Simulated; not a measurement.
## SiS2: pressure series

The reference is SiS2 (space group I-42d, No. 122; a = 5.6515 Å, c = 8.7188 Å).

Cell and atoms are relaxed at each pressure.

Calculations: PBE, no spin-orbit coupling, earlier PAW set.

Two rows of this table had their results exchanged by mistake.

```csv
pressure,volume per atom (Å³),shortest distance (Å),band gap
pressure −2 GPa,25.78,2.170,3.28 eV
pressure −1 GPa,24.32,2.162,3.30 eV
pressure 0.3 GPa,22.93,2.152,3.25 eV
pressure 0.7 GPa,22.57,2.150,3.18 eV
pressure 1.5 GPa,19.87,2.131,2.51 eV
pressure 3 GPa,20.93,2.139,2.80 eV
pressure 5 GPa,21.93,2.146,3.05 eV
pressure 7.5 GPa,18.85,2.123,2.26 eV
pressure 10 GPa,18.08,2.115,2.06 eV
```

### Question
Which two?

### Answer
The rows for pressure 1.5 GPa and pressure 5 GPa: the volume has to fall steadily with pressure, so 21.93 Å³ belongs to pressure 1.5 GPa and 19.87 Å³ to pressure 5 GPa.

Load acts through the strain it causes; cell and atoms are relaxed under it. Whether these cells are dynamically stable was not tested. Competing high-pressure phases were not computed.
